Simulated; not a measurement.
**A computed series for V3Si: response to strain**

Base system: V$_{3}$Si in the A15 (Cr3Si type) structure (space group Pm-3n, No. 223; a = 4.701 Å). Axes: x, y, z lie along the cube axes.

Strains are applied to the cell and any free atomic positions relax; under biaxial strain the out-of-plane vector relaxes too.

Level of theory: PBE/PAW, no spin-orbit coupling.

Notes on the quantities. energy relative to the base: free energy F; pressure: mean of the normal stresses, compression positive.

```json
[
 {"change": "base", "energy relative to the base": "0 meV/atom", "shortest interatomic distance": "2.351 Å", "pressure": "0.0 GPa"},
 {"change": "biaxial strain −1.79 %, plane normal [001], relaxed out of plane", "energy relative to the base": "+6.0 meV/atom", "shortest interatomic distance": "2.235 Å", "pressure": "[?]"},
 {"change": "biaxial strain −1.25 %, plane normal [110], relaxed out of plane", "energy relative to the base": "+3.6 meV/atom", "shortest interatomic distance": "2.321 Å", "pressure": "2.6 GPa"},
 {"change": "isotropic strain −3.53 %", "energy relative to the base": "+97 meV/atom", "shortest interatomic distance": "2.268 Å", "pressure": "25.7 GPa"},
 {"change": "isotropic strain +4.11 %", "energy relative to the base": "+105 meV/atom", "shortest interatomic distance": "2.447 Å", "pressure": "[?]"},
 {"change": "uniaxial strain ε_zz = −1.10 %", "energy relative to the base": "+1.2 meV/atom", "shortest interatomic distance": "2.324 Å", "pressure": "2.2 GPa"},
 {"change": "tensor shear ε_yz = −0.51 %", "energy relative to the base": "+0.3 meV/atom", "shortest interatomic distance": "2.350 Å", "pressure": "0.0 GPa"}
]
```

Problem. Some entries are withheld; estimate them.

Solution. 
- biaxial strain −1.79 %, plane normal [001], relaxed out of plane, pressure: 3.3 GPa
- isotropic strain +4.11 %, pressure: -18.2 GPa

Without a gap, meshes like the base's 10×10×10 leave anisotropic stresses uncertain by several tenths of a GPa, and small strain energies with them. Whether these cells are dynamically stable was not tested. Seeded moments were not kept for the base. All final runs are without spin polarisation.
